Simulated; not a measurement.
End structure of the (100) surface of beta Ga2O3 in its 1x1 cell (cut with top plane Ga + 2 O, bottom plane Ga + 2 O), outermost plane spacing 0.12 Å in the ideal cut:

```xyz
30
Lattice="3.0834 0.0000 0.0000 0.0000 5.8773 0.0000 0.0000 0.0000 32.5000" Properties=species:S:1:pos:R:3 pbc="T T T"
O      1.5417     4.2016     8.1298
O      1.5417     1.6655     8.1509
Ga     0.0000     2.9367     8.4136
Ga     1.5417    -0.0102     9.0269
O      0.0000     5.8531    10.0973
O      0.0000     2.9633    10.3359
Ga     1.5417     2.9236    11.3602
Ga     0.0000     0.0716    12.0859
O      1.5417     1.2815    12.2070
O      1.5417     4.5517    12.3040
O      0.0000     5.7445    14.1535
O      0.0000     3.1120    14.2566
Ga     1.5417     4.3446    14.3473
Ga     0.0000     1.4789    15.1461
O      1.5417     1.4350    16.1889
O      1.5417     4.4622    16.3111
Ga     0.0000     4.4182    17.3539
Ga     1.5417     1.5525    18.1527
O      0.0000     2.7851    18.2434
O      0.0000     0.1526    18.3465
O      1.5417     1.3455    20.1960
O      1.5417     4.6156    20.2930
Ga     0.0000     5.8255    20.4141
Ga     1.5417     2.9736    21.1398
O      0.0000     2.9339    22.1641
O      0.0000     0.0440    22.4027
Ga     1.5417     0.0301    23.4731
Ga     0.0000     2.9604    24.0864
O      1.5417     4.2316    24.3491
O      1.5417     1.6956    24.3702
```

Slab: 30 atoms, Ga12O18, 16.3 Å thick at the start; k 8x5x1, smearing 0.025 eV, dipole-corrected; single point; on the structure that PBE left under its start's symmetry; no spin, no spin-orbit, no U.

### Question
Give the surface energy (mean of both faces) at the level r2SCAN, at the PBE geometry.

### Answer
0.72 J/m²

### Question
Give the ionisation potential (bulk valence edge below the top vacuum level) at the level r2SCAN, at the PBE geometry.

### Answer
7.36 eV

### Question
Predict the electron affinity (the ionisation potential less the bulk band gap) from r2SCAN, at the PBE geometry.

### Answer
4.71 eV
